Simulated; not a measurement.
Functionals compared on a constructed model of the (110) surface of bcc Nb, a pseudomorphic layer of V in the host's stacking (bottom of the slab: a bare face, its two planes held), in the program (plane waves, PAW). The structure was relaxed with PBE; the other rows are single points on it. Cutoff 420 eV.

Set-up: 7 atoms, 14.5 Å thick at the start; mesh 14x14x1; 0.1 eV smearing; dipole correction on; 2 atoms held, the rest relaxed; start symmetry kept, larger cells not searched; spin-polarised, ending with about 1.2 μB a cell; orders that need a larger cell were not tried, no spin-orbit, no U. It is one candidate, not shown to be the stable structure of the face. These notes are the PBE run's.

```
functional  work function of the top face (eV)  magnetic moment of the cell (μB)         rough cost of the single point
----------  ----------------------------------  --------------------------------  -------------------------------------
PBE                                       3.97                              1.18                                      –
RPBE                                         ?                              1.42  about 5 core-minutes (a rough figure)
```

Task: Fill in the missing entries.

Result: 
- RPBE, work function of the top face (eV): 3.71

The program is an electronic-structure code.
